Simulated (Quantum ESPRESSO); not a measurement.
Output of a Quantum ESPRESSO run (abridged):

```
     G-vector sticks info
     --------------------
     sticks:   dense  smooth     PW     G-vecs:    dense   smooth      PW
     Sum        1201     593    185               292725   103299   17303

     bravais-lattice index     =            6
     lattice parameter (alat)  =       6.1432  a.u.
     unit-cell volume          =    2164.4453 (a.u.)^3
     number of atoms/cell      =           27
     number of atomic types    =            3
     number of electrons       =       189.00
     number of Kohn-Sham states=          114
     kinetic-energy cutoff     =      50.0000  Ry
     charge density cutoff     =     400.0000  Ry
     scf convergence threshold =      1.0E-10
     mixing beta               =       0.4000
     number of iterations used =            8  plain     mixing
     Exchange-correlation= SLA  PW   PSX  PSC
                           (   1   4  10   8   0   0   0)

     crystal axes: (cart. coord. in units of alat)
               a(1) = (   1.000000   0.000000   0.000000 )
               a(2) = (   0.000000   1.000000   0.000000 )
               a(3) = (   0.000000   0.000000   9.335948 )

     reciprocal axes: (cart. coord. in units 2 pi/alat)
               b(1) = (  1.000000  0.000000  0.000000 )
               b(2) = (  0.000000  1.000000  0.000000 )
               b(3) = (  0.000000  0.000000  0.107113 )

     ./sc_pbesol_v1.uspp.F.UPF
     Pseudo is Ultrasoft + core correction, Zval = 11.0
     Using radial grid of  849 points,  6 beta functions with:
     Q(r) pseudized with  6 coefficients,  rinner =    1.200   1.200   1.200
                                                       1.200   1.200

     ./b_pbesol_v1.4.uspp.F.UPF
     Pseudo is Ultrasoft + core correction, Zval =  3.0
     Using radial grid of  781 points,  4 beta functions with:
     Q(r) pseudized with  8 coefficients,  rinner =    1.100   1.100   1.100

     ./c_pbesol_v1.2.uspp.F.UPF
   [... lines left out ...]
        27        C      tau(  27) = (  0.0000000  0.0000000  0.2031900  )

     number of k points=    10  Marzari-Vanderbilt smearing, width (Ry)=  0.0037
                       cart. coord. in units 2pi/alat
        k(    1) = (   0.0000000   0.0000000   0.0000000), wk =   0.0555556
        k(    2) = (   0.0000000   0.1666667   0.0000000), wk =   0.2222222
        k(    3) = (   0.0000000   0.3333333   0.0000000), wk =   0.2222222
        k(    4) = (   0.0000000  -0.5000000   0.0000000), wk =   0.1111111
        k(    5) = (   0.1666667   0.1666667   0.0000000), wk =   0.2222222
        k(    6) = (   0.1666667   0.3333333   0.0000000), wk =   0.4444444
        k(    7) = (   0.1666667  -0.5000000   0.0000000), wk =   0.2222222
        k(    8) = (   0.3333333   0.3333333   0.0000000), wk =   0.2222222
        k(    9) = (   0.3333333  -0.5000000   0.0000000), wk =   0.2222222
        k(   10) = (  -0.5000000  -0.5000000   0.0000000), wk =   0.0555556

     Dense  grid:   292725 G-vectors     FFT dimensions: (  40,  40, 375)

     Smooth grid:   103299 G-vectors     FFT dimensions: (  27,  27, 270)

     Initial potential from superposition of free atoms

     starting charge     188.9716, renormalised to     189.0000
     Self-consistent Calculation

     iteration #  1     ecut=    50.00 Ry     beta= 0.40
     Davidson diagonalization with overlap

---- Real-time Memory Report at c_bands before calling an iterative solver
          1019 MiB given to the printing process from OS
           454 MiB allocation reported by mallinfo(arena+hblkhd)
------------------
     ethr =  1.00E-02,  avg # of iterations =  2.0

     total energy              =   -1285.84197971 Ry
     estimated scf accuracy    <       8.90864765 Ry

     iteration #  2     ecut=    50.00 Ry     beta= 0.40
     Davidson diagonalization with overlap

---- Real-time Memory Report at c_bands before calling an iterative solver
          1363 MiB given to the printing process from OS
           477 MiB allocation reported by mallinfo(arena+hblkhd)
------------------
     ethr =  4.71E-03,  avg # of iterations =  5.7

     total energy              =   -1278.06285927 Ry
     estimated scf accuracy    <     194.13178736 Ry

     iteration #  3     ecut=    50.00 Ry     beta= 0.40
   [... lines left out ...]
------------------
     ethr =  4.71E-03,  avg # of iterations = 10.4

     total energy              =   -1263.91167530 Ry
     estimated scf accuracy    <    3212.38856009 Ry

   [... 24 blocks of this kind left out ...]

     iteration # 28     ecut=    50.00 Ry     beta= 0.40
     Davidson diagonalization with overlap

---- Real-time Memory Report at c_bands before calling an iterative solver
          1392 MiB given to the printing process from OS
           502 MiB allocation reported by mallinfo(arena+hblkhd)
------------------
     ethr =  3.46E-13,  avg # of iterations =  4.1

     total energy              =   -1288.50485533 Ry
     estimated scf accuracy    <          8.3E-10 Ry

     iteration # 29     ecut=    50.00 Ry     beta= 0.40
     Davidson diagonalization with overlap

---- Real-time Memory Report at c_bands before calling an iterative solver
          1392 MiB given to the printing process from OS
           502 MiB allocation reported by mallinfo(arena+hblkhd)
------------------
     ethr =  3.46E-13,  avg # of iterations =  1.0
     End of self-consistent calculation

          k = 0.0000 0.0000 0.0000 ( 12881 PWs)   bands (ev):

   -36.8739 -36.8650 -36.8608 -36.8596 -36.8130 -36.8130 -36.4876 -36.4694
   -36.3360 -36.3351 -36.3214 -36.3214 -15.8709 -15.8425 -15.8276 -15.7539
   -15.7237 -15.7157 -15.5650 -15.5312 -15.5312 -15.5228 -15.5228 -15.5090
   -15.5090 -15.5065 -15.5065 -15.4715 -15.4715 -15.4715 -15.4715 -15.4241
   -15.1753 -15.1674 -15.1670 -15.1375 -15.0933 -15.0933 -15.0796 -15.0796
   -14.9455 -14.9455 -14.9448 -14.9448 -14.9447 -14.9447 -14.9424 -14.9424
    -1.6132  -1.5656  -1.5417  -0.2297  -0.1485  -0.0876   0.9951   1.3642
     1.6907   1.7353   1.9611   2.3137   5.8448   5.9974   6.1194   7.4104
     7.5053   7.5877   8.5883   9.3887   9.3887   9.4122   9.4122   9.4151
     9.4151   9.4638   9.5252   9.8575  10.0116  11.1361  11.2196  11.3712
    11.4185  11.7065  11.7065  11.7546  11.7562  11.7562  11.7723  11.7723
    11.8000  11.8681  11.8681  11.9091  11.9091  11.9264  11.9264  11.9857
    11.9969  11.9969  12.1832  12.1832  12.2028  12.3760  12.5224  12.5224
    12.9358  13.2614  13.3910  13.4220  13.4853  13.4854  13.5580  13.7785
    13.7786  13.7947

     occupation numbers
     1.0000   1.0000   1.0000   1.0000   1.0000   1.0000   1.0000   1.0000
     1.0000   1.0000   1.0000   1.0000   1.0000   1.0000   1.0000   1.0000
     1.0000   1.0000   1.0000   1.0000   1.0000   1.0000   1.0000   1.0000
     1.0000   1.0000   1.0000   1.0000   1.0000   1.0000   1.0000   1.0000
     1.0000   1.0000   1.0000   1.0000   1.0000   1.0000   1.0000   1.0000
     1.0000   1.0000   1.0000   1.0000   1.0000   1.0000   1.0000   1.0000
     1.0000   1.0000   1.0000   1.0000   1.0000   1.0000   1.0000   1.0000
     1.0000   1.0000   1.0000   1.0000   1.0000   1.0000   1.0000   1.0000
     1.0000   1.0000   1.0000   1.0000   1.0000   1.0000   1.0000   1.0000
     1.0000   1.0000   1.0000   1.0000   1.0000   1.0788   0.3294   0.0000
     0.0000   0.0000   0.0000   0.0000   0.0000   0.0000   0.0000   0.0000
     0.0000   0.0000   0.0000   0.0000   0.0000   0.0000   0.0000   0.0000
   [... lines left out ...]
     the Fermi energy is    11.2142 ev
!    total energy              =   -1288.50485533 Ry
   [... lines left out ...]

     convergence has been achieved in  29 iterations

     Forces acting on atoms (cartesian axes, Ry/au):

     atom    1 type  1   force =     0.00000000    0.00000000    0.00142329
     atom    2 type  1   force =     0.00000000    0.00000000   -0.00142329
     atom    3 type  1   force =     0.00000000    0.00000000   -0.00089259
     atom    4 type  1   force =     0.00000000    0.00000000    0.00089259
     atom    5 type  1   force =     0.00000000    0.00000000   -0.01314718
     atom    6 type  1   force =     0.00000000    0.00000000    0.01314718
   [... 16 lines left out ...]
     atom   23 type  3   force =     0.00000000    0.00000000   -0.03751494
     atom   24 type  3   force =     0.00000000    0.00000000    0.03721576
     atom   25 type  3   force =     0.00000000    0.00000000   -0.03721576
     atom   26 type  3   force =     0.00000000    0.00000000    0.04601739
     atom   27 type  3   force =     0.00000000    0.00000000   -0.04601739

     Total force =     0.109676     Total SCF correction =     0.000011

          total   stress  (Ry/bohr**3)                   (kbar)     P=       66.32
   0.00036359   0.00000000   0.00000000           53.49        0.00        0.00
   0.00000000   0.00036359   0.00000000            0.00       53.49        0.00
   0.00000000   0.00000000   0.00062529            0.00        0.00       91.98

   JOB DONE.
```

### Question
What input produced this log?

### Answer
Other spellings and defaults could give the same log, and not every line can be read from it. The input that was run (DFT, PBEsol, plane waves, GBRV 1.5 ultrasoft (PBESOL) pseudopotentials):

```fortran
&CONTROL
   calculation = 'scf',
   prefix = 'run',
   outdir = './tmp',
   pseudo_dir = './',
   verbosity = 'high',
   tprnfor = .true.,
   tstress = .true.,
/
&SYSTEM
   ibrav = 6,
   A = 3.25085200,
   C = 30.34978500,
   nat = 27,
   ntyp = 3,
   ecutwfc = 50,
   ecutrho = 400,
   occupations = 'smearing',
   smearing = 'marzari-vanderbilt',
   degauss = 0.0036749,
/
&ELECTRONS
   conv_thr = 1e-10,
   mixing_beta = 0.4,
/
ATOMIC_SPECIES
Sc    44.9559  sc_pbesol_v1.uspp.F.UPF
B     10.8100  b_pbesol_v1.4.uspp.F.UPF
C     12.0110  c_pbesol_v1.2.uspp.F.UPF
ATOMIC_POSITIONS {angstrom}
Sc    0.00000000    0.00000000   26.57669973
Sc    0.00000000    0.00000000    3.77308527
Sc    0.00000000    0.00000000   11.38116938
Sc    0.00000000    0.00000000   18.96861563
Sc    1.62542600    1.62542600    1.55906846
Sc    1.62542600    1.62542600   28.79071654
Sc    1.62542600    1.62542600    9.24029554
Sc    1.62542600    1.62542600   21.10948946
Sc    1.62542600    1.62542600   16.82774179
Sc    1.62542600    1.62542600   13.52204321
Sc    1.62542600    1.62542600   24.42156150
Sc    1.62542600    1.62542600    5.92822350
B     0.00000000    0.00000000    7.58866024
B     0.00000000    0.00000000   22.76112476
B     0.00000000    0.00000000   15.17489250
C     1.62542600    1.62542600   26.54119048
C     1.62542600    1.62542600    3.80859452
C     1.62542600    1.62542600   11.38147287
C     1.62542600    1.62542600   18.96831213
C     0.00000000    0.00000000    1.43797281
C     0.00000000    0.00000000   28.91181219
C     0.00000000    0.00000000    9.02056310
C     0.00000000    0.00000000   21.32922190
C     0.00000000    0.00000000   16.60467087
C     0.00000000    0.00000000   13.74511413
C     0.00000000    0.00000000   24.18301219
C     0.00000000    0.00000000    6.16677281
K_POINTS {automatic}
6 6 1  0 0 0
```

The starting cell comes from a database of computed structures (which also holds hypothetical and non-ambient phases and stackings), without a prior relaxation at this level. Its lattice was rescaled by a random factor within 2.5 % of one. With a pressure of about 7 GPa the cell is away from its equilibrium volume at this level. Forces in this geometry exceed 1 eV/Å.
